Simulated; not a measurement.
## Defect calculation: Ta vacancy + N vacancy (V_Ta+V_N) in metastable TaN (P-6m2)

Calculation: PBE, PAW (plane waves to 420 eV). Cell and caveats: 96-site cell; 4×4×3 shifted k-points; start: the Ta site; N 2.24 Å away; no spin–orbit coupling; energies good to tenths of an eV; the relaxation kept the symmetry of the starting site; relaxed from one start, so a lower configuration may exist; flagged in the runs: a host that isn't quite at rest in this cell.

Neighbours after relaxation, in Å: of the emptied site: N 2.32, N 2.32, N 2.33, N 2.33, N 2.34; of the emptied site: Ta 2.19, Ta 2.22, Ta 2.23, Ta 2.23, Ta 2.24.

Formation energies E_f are those of the neutral cell. Chemical conditions: N-richest allowed (Δμ(N) = -0.76 eV, Δμ(Ta) = -1.51 eV, bounded by Ta3N5 (Cmcm); only phases computed here count, gases as isolated molecules at 0 K); Ta-richest allowed (Δμ(N) = -1.79 eV, Δμ(Ta) = -0.47 eV, bounded by Ta2N (P-31m); only phases computed here count, gases as isolated molecules at 0 K). Reference phases: N: N2 molecule in a box, Ta: bcc Ta.

The name describes the start; the neighbours show where the atoms ended.

| charge | moment (μB) | largest move off a lattice site (Å) | E_f, N-richest allowed (eV) | E_f, Ta-richest allowed (eV) |
|---|---|---|---|---|
| 0 | not spin-polarised | 0.13 | 4.62 | 4.62 |

Flagged in the runs: a host that isn't quite at rest in this cell.

All states together cost about 6 core-hours (a rough figure).
